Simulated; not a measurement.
Consider PbO2 in the rutile structure (space group P4_2/mnm, No. 136; a = 4.9983 Å, c = 3.4115 Å).

One thing is altered: a hydrostatic pressure of 7.5 GPa.

Levels (PAW): PBEsol (420 eV, scalar-relativistic without spin-orbit coupling); PBEsol+SOC (420 eV, noncollinear with spin-orbit coupling).

The geometry is relaxed with PBEsol.

| Property | Value |
|---|---|
| PBEsol pressure | 7.5 GPa |

With PBEsol+SOC at the same geometry, the pressure shrinks by 0.5 GPa (7.5 GPa → 7.0 GPa).

Single points use the geometry relaxed with PBEsol. Differences between runs with and without spin-orbit coupling are approximate. Load acts through the strain it causes; cell and atoms are relaxed under it. Whether these cells are dynamically stable was not tested. Competing high-pressure phases were not computed. The runs without spin-orbit coupling are not spin-polarised.
